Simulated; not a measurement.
End structure of the (001) surface of tetragonal MoSi2 in its 1x1 cell (cut with top plane Si, bottom plane Si):

```
CELL_PARAMETERS angstrom
      3.21703     0.00000     0.00000
      0.00000     3.21703     0.00000
      0.00000     0.00000    26.00000
ATOMIC_POSITIONS crystal
  Si 0.00000 0.00000 0.37851
  Mo 0.50000 0.50000 0.42549
  Si 0.00000 0.00000 0.47555
  Si 0.50000 0.50000 0.52445
  Mo 0.00000 0.00000 0.57451
  Si 0.50000 0.50000 0.62149
```

Slab: 6 atoms, Mo2Si4, 6.5 Å thick at the start (thin: gaps and levels are the slab's own); k 10x10x1, smearing 0.1 eV, dipole-corrected; all atoms relaxed; symmetry of the start imposed; no spin, no spin-orbit, no U.

Question: Estimate the work function of the top face that PBE run with an electronic-structure code returns for this input.

Answer: 4.44 eV
